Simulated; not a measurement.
# BaCd2P2 (P-3m1, No. 164, 5 atoms in the cell; start mp-8279)

These are dielectric-dependent PBEsol hybrid (plane waves, PAW) values and carry that method's errors.

Run with plane-wave cutoff 460 eV, 6×6×4 k mesh (along the axes of the cell as run), Fermi–Dirac smearing 0.01 eV, scalar-relativistic PAW data made under PBE.

Cell (relaxed with PBEsol):

```yaml
crystal:
  lattice:
    - [4.36801, 0.00000, 0.00000]
    - [-2.18401, 3.78281, 0.00000]
    - [0.00000, 0.00000, 7.46771]
  atoms:
    - { symbol: Ba, position: [0.00000, 0.00000, 0.00000] }
    - { symbol: Cd, position: [0.66667, 0.33333, 0.36863] }
    - { symbol: Cd, position: [0.33333, 0.66667, 0.63137] }
    - { symbol: P, position: [0.66667, 0.33333, 0.73481] }
    - { symbol: P, position: [0.33333, 0.66667, 0.26519] }
```

```yaml
band_gap: 1.19 eV (on the SCF k mesh)
smallest_direct_gap_on_the_k_points_sampled: 1.23 eV
```

Note: cell and atoms aren't relaxed at this level (largest force component 0.02 eV/Å).

Spin–orbit coupling is not included.

Static lattice: no zero-point or thermal effects.

A start named mp-… is a Materials Project structure, which need not be a measured phase.
